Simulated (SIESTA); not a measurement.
Input and output of a self-consistent single point for PtSe2 (P1, 3 atoms in the cell) (SIESTA)

Method of the run: SIESTA with GGA PBEsol, numerical atomic orbitals DZP, PseudoDojo PBEsol standard norm-conserving potentials (rewritten from UPF to PSML).

The input file:

```
# files in the folder: Pt.psml Se.psml (PseudoDojo PBEsol standard)
SystemName  PtSe2
SystemLabel PtSe2

NumberOfAtoms                3
NumberOfSpecies              2
%block ChemicalSpeciesLabel
  1 78 Pt
  2 34 Se
%endblock ChemicalSpeciesLabel
LatticeConstant              3.717310 Ang
%block LatticeVectors
     1.000000000    0.000000000    0.000000000
    -0.500000000    0.866025432    0.000000000
     0.000000000    0.000000000    1.565667109
%endblock LatticeVectors
AtomicCoordinatesFormat      Ang
%block AtomicCoordinatesAndAtomicSpecies
     0.000170996    0.001326345   -0.004394153  1
     1.859153120    1.054451047    4.483991451  2
    -0.000669116    2.163507607    1.340478522  2
%endblock AtomicCoordinatesAndAtomicSpecies

XC.functional                GGA
XC.authors                   PBEsol
PAO.BasisSize                DZP
PAO.EnergyShift              0.005 Ry
MeshCutoff                   300 Ry
%block kgrid.MonkhorstPack
    7   0   0  0.0
    0   7   0  0.0
    0   0   4  0.0
%endblock kgrid.MonkhorstPack
OccupationFunction           FD
ElectronicTemperature        10 K

MaxSCFIterations             150
SCF.Mixer.Method             Pulay
SCF.Mixer.Weight             0.1
SCF.Mixer.History            8
SCF.DM.Tolerance             1.0E-05
Diag.ParallelOverK           true
WriteForces                  true
```

The program printed (abridged):

```
reinit: Reading from file input.fdf

reinit: System Name: PtSe2
reinit: System Label: PtSe2

coor:   Atomic-coordinates input format  =     Cartesian coordinates
coor:                                          (in Angstroms)

siesta: Atomic coordinates (Bohr) and species
siesta:      0.00032   0.00251  -0.00830  1        1
siesta:      3.51329   1.99262   8.47352  2        2
siesta:     -0.00126   4.08844   2.53314  2        3

siesta: System type = bulk

initatomlists: Number of atoms, orbitals, and projectors:      3    55    68

siesta: ******************** Simulation parameters ****************************
redata: Spin configuration                          = none
redata: Time-Reversal Symmetry                      = T
redata: Number of Atomic Species                    =        2
redata: Mesh Cutoff                                 =   300.0000 Ry
redata: Net charge of the system                    =     0.0000 |e|
redata: Min. number of SCF Iter                     =        0
redata: Max. number of SCF Iter                     =      150
redata: SCF convergence failure will abort job
redata: SCF mix quantity                            = Hamiltonian
redata: Mix DM or H after convergence               =   F
redata: Recompute H after scf cycle                 =   F
redata: Mix DM in first SCF step                    =   T
redata: No kicks to SCF
redata: DM Mixing Weight for Kicks                  =     0.5000
redata: Require Harris convergence for SCF          =   F
redata: Harris energy tolerance for SCF             =     0.000100 eV
redata: Require DM convergence for SCF              =   T
redata: DM tolerance for SCF                        =     0.000010
redata: Require EDM convergence for SCF             =   F
redata: EDM tolerance for SCF                       =     0.001000 eV
redata: Require H convergence for SCF               =   T
redata: Hamiltonian tolerance for SCF               =     0.001000 eV
redata: Require (free) Energy convergence for SCF   =   F
redata: (free) Energy tolerance for SCF             =     0.000100 eV
redata: Using DFT-D3 dispersion                     =   F
redata: Using Saved Data (generic)                  =   F
redata: Method of Calculation                       = Diagonalization
redata: Electronic Temperature                      =    10.0000 K
redata: Number of TDED substeps                     =        3
redata: Dynamics option                             = Single-point calculation
redata: Save all siesta data in one NC              =   F
redata: ***********************************************************************

%block SCF.Mixers
  Pulay
%endblock SCF.Mixers

%block SCF.Mixer.Pulay
  # Mixing method
  method pulay
  variant stable

  # Mixing options
  weight 0.1000
  weight.linear 0.1000
  history 8
%endblock SCF.Mixer.Pulay

DM_history_depth set to one: no extrapolation allowed by default for geometry relaxation
Size of DM history Fstack: 1
Total number of electrons:    50.000000
Total ionic charge:    50.000000

* ProcessorY, Blocksize:    1  56

* Orbital distribution balance (max,min):    55    55

k-point displ. along   3 input, could be:     0.00    0.50
 Kpoints in:          112 . Kpoints trimmed:          102

siesta: k-grid: Number of k-points = 102
siesta: k-points from Monkhorst-Pack grid
siesta: k-cutoff (effective) =    11.640 Ang
siesta: k-point supercell and displacements
siesta: k-grid:     7     0     0      0.000
siesta: k-grid:     0     7     0      0.000
siesta: k-grid:     0     0     4      0.000

diag: Algorithm                                     = D&C
diag: Parallel over k                               =   F
diag: Use parallel 2D distribution                  =   F
diag: Parallel block-size                           = 56
diag: Parallel distribution                         =     1 x     1
diag: Used triangular part                          = Lower
diag: Absolute tolerance                            =  0.100E-15
diag: Orthogonalization factor                      =  0.100E-05
diag: Memory factor                                 =  1.0000

superc: Internal auxiliary supercell:     7 x     7 x     3  =     147
superc: Number of atoms, orbitals, and projectors:    441   8085   9996

                        Single-point calculation

superc: Internal auxiliary supercell:     7 x     7 x     3  =     147
superc: Number of atoms, orbitals, and projectors:    441   8085   9996

outcell: Unit cell vectors (Ang):
        3.717310    0.000000    0.000000
       -1.858655    3.219285    0.000000
        0.000000    0.000000    5.820070

outcell: Cell vector modules (Ang)   :    3.717310    3.717310    5.820070
outcell: Cell angles (23,13,12) (deg):     90.0000     90.0000    120.0000
outcell: Cell volume (Ang**3)        :     69.6492
new_DM -- step:     1
Initializing Density Matrix...

Attempting to read DM from file... Failed...
DM filled with atomic data:

InitMesh: MESH = 36 x 36 x 64 = 82944
InitMesh: Mesh cutoff (required, used) =   300.000   334.199 Ry

stepf: Fermi-Dirac step function

        iscf     Eharris(eV)        E_KS(eV)     FreeEng(eV)     dDmax    Ef(eV) dHmax(eV)
   scf:    1   -10093.821771   -10128.231906   -10128.231906  0.672015 -2.058270 23.340588
   scf:    2   -10145.996244   -10138.439233   -10138.439233  0.219679 -3.537720 12.324308
   scf:    3   -10142.705088   -10142.056972   -10142.056972  0.251479 -3.578178  1.334017
   scf:    4   -10142.068126   -10142.094313   -10142.094313  0.107348 -3.886329  0.962190
   scf:    5   -10142.132276   -10142.124863   -10142.124863  0.016345 -3.780728  0.117821
   scf:    6   -10142.123784   -10142.124939   -10142.124939  0.004795 -3.797883  0.191863
   scf:    7   -10142.123465   -10142.125408   -10142.125408  0.006882 -3.757524  0.134150
   scf:    8   -10142.125635   -10142.125524   -10142.125524  0.000312 -3.759519  0.118971
   scf:    9   -10142.126094   -10142.126002   -10142.126002  0.002048 -3.771525  0.002169
   scf:   10   -10142.126002   -10142.126002   -10142.126002  0.000141 -3.771006  0.001703
   scf:   11   -10142.126002   -10142.126002   -10142.126002  0.000072 -3.771384  0.000059
   scf:   12   -10142.126002   -10142.126002   -10142.126002  0.000009 -3.771397  0.000044

SCF Convergence by DM+H criterion
max |DM_out - DM_in|         :     0.0000090864
max |H_out - H_in|      (eV) :     0.0000435941
SCF cycle converged after 12 iterations

Using DM_out to compute the final energy and forces

siesta: E_KS(eV) =           -10142.1260

siesta: E_KS - E_eggbox =    -10142.1260

siesta: Atomic forces (eV/Ang):
     1   -0.003789   -0.036655    0.124643
     2   -0.003383    0.186000   -0.331251
     3    0.007888   -0.147123    0.206228
   Tot    0.000716    0.002222   -0.000380
   Max    0.331251
   Res    0.158277    sqrt( Sum f_i^2 / 3N )
   Max    0.331251    constrained

Stress tensor Voigt[x,y,z,yz,xz,xy] (kbar):      -18.50       -6.44        6.88       10.08       -0.34        0.93
(Free)E + p*V (eV/cell)   -10141.8642
Target enthalpy (eV/cell)   -10142.1260

siesta: Program's energy decomposition (eV):
siesta: Ebs     =     -1801.795963
siesta: Eions   =     11868.201031
siesta: Ena     =       996.429304
siesta: Ekin    =      5280.674181
siesta: Enl     =     -2646.833827
siesta: Eso     =         0.000000
siesta: Edftu   =         0.000000
siesta: DEna    =        41.223790
siesta: DUscf   =         1.349873
siesta: DUext   =         0.000000
siesta: Ex      =     -1831.043633
siesta: Ec      =      -115.724661
siesta: Exc     =     -1946.768293
siesta: Eharris =    -10142.126002
siesta: Etot    =    -10142.126002
siesta: FreeEng =    -10142.126002

siesta: Atomic forces (eV/Ang):
siesta:      1   -0.003789   -0.036655    0.124643
siesta:      2   -0.003383    0.186000   -0.331251
siesta:      3    0.007888   -0.147123    0.206228
siesta: ----------------------------------------
siesta:    Tot    0.000716    0.002222   -0.000380

siesta: Stress tensor (static) (eV/Ang**3):
siesta:    -0.011547    0.000582   -0.000209
siesta:     0.000582   -0.004022    0.006293
siesta:    -0.000209    0.006293    0.004291

siesta: Cell volume =         69.649245 Ang**3

siesta: Pressure (static):
siesta:                Solid            Molecule  Units
siesta:           0.00004094          0.00011079  Ry/Bohr**3
siesta:           0.00375933          0.01017260  eV/Ang**3
siesta:           6.02311727         16.29830152  kBar
```

The run converged in 12 iterations.

The starting cell comes from a database of computed structures (which also holds hypothetical and non-ambient phases and stackings), without a prior relaxation at this level. Its atoms were displaced at random from the sites of space group no. 164. Values carry the incompleteness of an atom-centred basis.
